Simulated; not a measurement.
Start of a relaxation of (Al,Ge)(As,Ge) alloy cell AlAsGe2 (zinc blende start), prepared with a machine-learned potential:

```yaml
crystal:
  lattice:
    - [-5.77023, 5.76930, 5.76992]
    - [5.77041, -5.76898, 5.76979]
    - [5.77080, 5.76955, -5.76961]
  atoms:
    - { symbol: Ge, position: [0.00527, 0.25544, 0.75112] }
    - { symbol: Al, position: [0.99935, 0.50074, 0.50107] }
    - { symbol: Ge, position: [0.00047, 0.75006, 0.25082] }
    - { symbol: Ge, position: [0.25308, 0.99485, 0.74563] }
    - { symbol: Ge, position: [0.00051, 0.99604, 0.00267] }
    - { symbol: Al, position: [0.25127, 0.25288, 0.50397] }
    - { symbol: Ge, position: [0.24314, 0.49702, 0.24266] }
    - { symbol: Al, position: [0.49902, 0.74944, 0.74860] }
    - { symbol: Al, position: [0.25020, 0.75165, 0.00084] }
    - { symbol: Ge, position: [0.49385, 0.99798, 0.49423] }
    - { symbol: Al, position: [0.50060, 0.25026, 0.25029] }
    - { symbol: Al, position: [0.74796, 0.50441, 0.75183] }
    - { symbol: Al, position: [0.50042, 0.49937, 0.99796] }
    - { symbol: Ge, position: [0.74991, 0.74762, 0.49225] }
    - { symbol: Al, position: [0.75089, 0.00067, 0.25424] }
    - { symbol: Ge, position: [0.75548, 0.25426, 0.00309] }
    - { symbol: Ge, position: [0.25120, 0.50133, 0.00105] }
    - { symbol: Ge, position: [0.24925, 0.75076, 0.75046] }
    - { symbol: Ge, position: [0.24795, 0.99826, 0.49816] }
    - { symbol: As, position: [0.50110, 0.25127, 0.00129] }
    - { symbol: As, position: [0.25181, 0.25133, 0.25376] }
    - { symbol: As, position: [0.49928, 0.50188, 0.75027] }
    - { symbol: As, position: [0.49721, 0.74671, 0.49739] }
    - { symbol: As, position: [0.74792, 0.99787, 0.00139] }
    - { symbol: Ge, position: [0.49984, 0.99950, 0.25172] }
    - { symbol: As, position: [0.74936, 0.25280, 0.74858] }
    - { symbol: As, position: [0.74895, 0.49574, 0.50039] }
    - { symbol: Ge, position: [0.00086, 0.75063, 0.00348] }
    - { symbol: Ge, position: [0.75168, 0.74867, 0.24967] }
    - { symbol: As, position: [0.00137, 0.99790, 0.74855] }
    - { symbol: Ge, position: [0.00030, 0.25110, 0.50238] }
    - { symbol: Ge, position: [0.00052, 0.50157, 0.25016] }
```

Calculation: PBE (plane waves to 420 eV, PAW). Scalar-relativistic, without spin–orbit coupling. Its k-point mesh 3×3×3, Fermi–Dirac width 0.01 eV.

Held fixed: nothing of the cell; free forces relaxed under 0.03 eV/Å.

Problem. What does it relax into, and how much energy is released?

Solution. The energy falls by 0.256 eV, and the end has space group P1.

```yaml
crystal:
  lattice:
    - [-5.77765, 5.80037, 5.79958]
    - [5.78962, -5.78183, 5.79302]
    - [5.76407, 5.76825, -5.78105]
  atoms:
    - { symbol: Ge, position: [0.00511, 0.25533, 0.75060] }
    - { symbol: Al, position: [0.99851, 0.50377, 0.51172] }
    - { symbol: Ge, position: [0.00255, 0.75069, 0.25282] }
    - { symbol: Ge, position: [0.25368, 0.98891, 0.74356] }
    - { symbol: Ge, position: [0.00060, 0.99530, 0.00478] }
    - { symbol: Al, position: [0.24823, 0.25702, 0.50573] }
    - { symbol: Ge, position: [0.24086, 0.49702, 0.23853] }
    - { symbol: Al, position: [0.49648, 0.74979, 0.75102] }
    - { symbol: Al, position: [0.25218, 0.75554, 0.00702] }
    - { symbol: Ge, position: [0.49270, 0.99380, 0.48881] }
    - { symbol: Al, position: [0.49862, 0.24609, 0.24904] }
    - { symbol: Al, position: [0.74608, 0.50476, 0.75158] }
    - { symbol: Al, position: [0.50002, 0.49474, 0.99537] }
    - { symbol: Ge, position: [0.74937, 0.74687, 0.48854] }
    - { symbol: Al, position: [0.75509, 0.00402, 0.26012] }
    - { symbol: Ge, position: [0.75769, 0.25459, 0.00349] }
    - { symbol: Ge, position: [0.25416, 0.50238, 0.99852] }
    - { symbol: Ge, position: [0.24995, 0.74810, 0.75552] }
    - { symbol: Ge, position: [0.24974, 0.00515, 0.49858] }
    - { symbol: As, position: [0.49970, 0.24630, 0.99588] }
    - { symbol: As, position: [0.25101, 0.25434, 0.25150] }
    - { symbol: As, position: [0.50016, 0.50148, 0.74833] }
    - { symbol: As, position: [0.50067, 0.74679, 0.49963] }
    - { symbol: As, position: [0.75112, 0.00104, 0.00038] }
    - { symbol: Ge, position: [0.50357, 0.00078, 0.24799] }
    - { symbol: As, position: [0.74533, 0.24391, 0.74452] }
    - { symbol: As, position: [0.74302, 0.50010, 0.49890] }
    - { symbol: Ge, position: [0.00024, 0.74400, 0.00172] }
    - { symbol: Ge, position: [0.75086, 0.74735, 0.23976] }
    - { symbol: As, position: [0.00133, 0.00086, 0.75257] }
    - { symbol: Ge, position: [0.99890, 0.25322, 0.50040] }
    - { symbol: Ge, position: [0.00247, 0.50595, 0.26311] }
```
